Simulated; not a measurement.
Reference: Cr$_{2}$AlC (P6_3/mmc), PBEsol, DFPT electron-phonon coupling, linearised Boltzmann equation (plane waves, PAW, scalar-relativistic); geometry: relaxed with this functional, without spin-orbit coupling.

```yaml
crystal:
  lattice:
    - [2.81161, 0.00000, 0.00000]
    - [-1.40581, 2.43493, 0.00000]
    - [0.00000, 0.00000, 12.59443]
  atoms:
    - { symbol: Al, position: [0.66667, 0.33333, 0.25000] }
    - { symbol: Al, position: [0.33333, 0.66667, 0.75000] }
    - { symbol: Cr, position: [0.33333, 0.66667, 0.41558] }
    - { symbol: Cr, position: [0.66667, 0.33333, 0.58442] }
    - { symbol: Cr, position: [0.66667, 0.33333, 0.91558] }
    - { symbol: Cr, position: [0.33333, 0.66667, 0.08442] }
    - { symbol: C, position: [0.00000, 0.00000, 0.50000] }
    - { symbol: C, position: [0.00000, 0.00000, 0.00000] }
```

The resistivity at 300 K is 17.9 μΩ·cm and the mean free path at 300 K comes out as 7.3 nm.

Problem. Swap Cr for V, keeping the structure type. How do these values move?

Solution. V$_{2}$AlC (P6_3/mmc): volume per atom 10.8 to 11.7 Å³; resistivity at 300 K rises (17.9 μΩ·cm to 25 μΩ·cm); mean free path at 300 K stays about the same (7.3 nm to 8.1 nm).

Moves up to 12 % count as about the same. Metals; harmonic phonons alone scatter; means over directions. The mean free path is weighted by the current that each state carries. Halving the electron mesh moves these values by up to 8 %; q meshes are mostly untested. Spin-orbit coupling is left out.

Computed structure with no diffraction record at hand here (it may be known, metastable or hypothetical): Cr2AlC (P6_3/mmc), V2AlC (P6_3/mmc). Treated as nonmagnetic (a ferromagnetic start lost its moment, other orders weren't tried): Cr2AlC (P6_3/mmc), V2AlC (P6_3/mmc).
